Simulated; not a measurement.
A run: Zr with a change (uniaxial strain ε_xx = +3.00 %); PBE (plane waves to 420 eV, PAW, without spin-orbit coupling).

Input:

Input:
```yaml
crystal:
  lattice:
    - [3.3273209953, 0, 0]
    - [-1.6636604977, 2.7976160276, 0]
    - [0, 0, 5.1787923075]
  atoms:
    - { symbol: Zr, position: [0.6666666667, 0.3333333333, 0.75] }
    - { symbol: Zr, position: [0.3333333333, 0.6666666667, 0.25] }
basis: { ecutwfc: 420, ecutrho_ratio: 4, xc_grid: 2, fft_grid_basis: typed }
kpoints: { mp_grid: { grid: [21, 21, 11] } }
hamiltonian:
  xc: pbe
  dispersion: none
  pseudopotentials: { kind: paw }
scf: { occupations: { method: fermi_dirac, width: 0.1 }, convergence: { dr2_threshold: 0.0000000002 } }
relax: { f_tol: 0.005, max_steps: 50 }
output: { forces: true, stress: true }
checkpoint: { write: state.ck, write_every: 1000 }
```

Output (explanatory and most iteration lines left out):

```
Relaxation: its limit of steps is 50 (relax.max_steps)
Pseudopotential: Zr, paw, valence charge 12
Crystal: 2 atoms, lattice volume = 48.207 Å³
Basis set: ecut = 420 eV, 961 PW (Γ), exchange–correlation on 48×48×72 points (8 copies of the dense FFT grid, shifted against one another)
Bands: 16, of which v1, the nominal top of the filled ones, is band 12 counted from 1 (11 counted from 0)
Symmetry: 8 space group operations
Space group: Cmcm (ITA 63), of the structure as read, at distance tolerance 3.6e-5 Å
k-points: 726 of 4851
Functional: x = pbe(κ = 0.804, μ = 0.2195149727645171), c = pbe(β = 0.06672455060314922)
SCF iter   1: F=—  HF=-8367.687890 eV  |F-HF|=—  |Δ(HF+E_count)|=         —  Δρ=2.98e-3  dr2=2.19e-3  ethr=1.77e-3  ⟨swp⟩=4.7  Hψ=49178  notcnv=0
SCF iter   2: F=—  HF=-8367.686722 eV  |F-HF|=—  |Δ(HF+E_count)|=   1.17e-3  Δρ=1.77e-3  dr2=8.56e-4  ethr=9.12e-6  ⟨swp⟩=2.9  Hψ=25589  notcnv=0
SCF 1 converged in 8 iterations: F = -8367.686915 eV  dr2 = 6.50e-12
relax step   1: F+E_penalty+E_count = -8367.68691454 eV  Δ(F+E_penalty+E_count) = +0.000e0 eV  max|allowed force component| = 6.246e-2 eV/Å  Δτ_max = 0.0000 Å  (8 SCF iters, accepted)
Crystal: 2 atoms, lattice volume = 48.207 Å³
SCF iter   1: F=—  HF=-8367.688947 eV  |F-HF|=—  |Δ(HF+E_count)|=         —  Δρ=1.49e-3  dr2=6.97e-4  ethr=2.80e-6  ⟨swp⟩=2.0  Hψ=46969  notcnv=0
SCF iter   2: F=—  HF=-8367.688854 eV  |F-HF|=—  |Δ(HF+E_count)|=   9.24e-5  Δρ=8.68e-4  dr2=2.62e-4  ethr=2.80e-6  ⟨swp⟩=1.0  Hψ=11616  notcnv=0
SCF 2 converged in 6 iterations: F = -8367.688818 eV  dr2 = 4.24e-11
relax step   2: F+E_penalty+E_count = -8367.68881769 eV  Δ(F+E_penalty+E_count) = -1.903e-3 eV  max|allowed force component| = 2.624e-3 eV/Å  Δτ_max = 0.0294 Å  (6 SCF iters, accepted)
SCF converged after 6 iterations
Free energy (F): -8367.688818 eV
Internal energy: -8367.616404 eV  (E = F + TS)
E sigma→0 (E₀):  -8367.652611 eV
Entropy (-TS):   -0.072414 eV (-36.207 meV/atom)
Fermi energy:    13.417331 eV
--- Forces (eV/Å), atoms counted from 1 ---
  atom   1  Zr    -0.00000000     0.00262383     0.00000000
  atom   2  Zr     0.00000000    -0.00262383     0.00000000
--- Stress (GPa, compression-positive) ---
       -3.716853      -0.000000       0.000000
       -0.000000      -2.068201       0.000000
        0.000000       0.000000      -1.961776
  P = ⅓ Tr σ = -2.5823 GPa (-25.823 kbar)
--- Relaxed structure (2 steps of the walk, 2 accepted, 0 SCFs on fresh bases) ---
  atoms:
    - { symbol: Zr, position: [0.6719181041109281, 0.34383620822185634, 0.7499999999999999] }
    - { symbol: Zr, position: [0.3280818958890718, 0.6561637917781435, 0.24999999999999994] }
```

No phonon test of stability was made. The final runs are not spin-polarised. The cell was made from Zr in the hcp (Mg type) structure (space group P6_3/mmc, No. 194) by this change: uniaxial strain ε_xx = +3.00 %.
